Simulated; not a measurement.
An input (Kohn–Sham DFT with the r2SCAN functional, run with PAW and 500 eV plane waves, no SOC):

Input:
```yaml
crystal:
  lattice:
    - [0, 2.2682844615, 2.2682844615]
    - [2.2682844615, 0, 2.2682844615]
    - [2.2682844615, 2.2682844615, 0]
  atoms:
    - { symbol: P, position: [0.75, 0.75, 0.75] }
    - { symbol: B, position: [0, 0, 0] }
basis: { ecutwfc: 500, ecutrho_ratio: 4, xc_grid: 4, fft_grid_basis: typed }
kpoints: { mp_grid: { grid: [29, 29, 29] } }
hamiltonian:
  xc: r2scan
  dispersion: none
  pseudopotentials: { kind: paw }
total_charge: -0.016339
scf: { occupations: { method: fermi_dirac, width: 0.0259 }, convergence: { dr2_threshold: 0.0000000002 } }
relax: { f_tol: 0.005, max_steps: 30 }
output: { forces: true, stress: true }
checkpoint: { write: state.ck, write_every: 1000 }
```

Problem. Which set-up lines will the program print for symmetry, k-points, plane waves at Γ and bands?

Solution. Space group F-43m (ITA 216) with 24 operations, k-points 680 of 24389, 609 plane waves at Γ, 9 bands.

Carriers are added with a uniform compensating background; total energy and stress of such cells depend on the potential's zero and are not compared. Relaxations can't break the symmetry they start with, and stability was not tested.
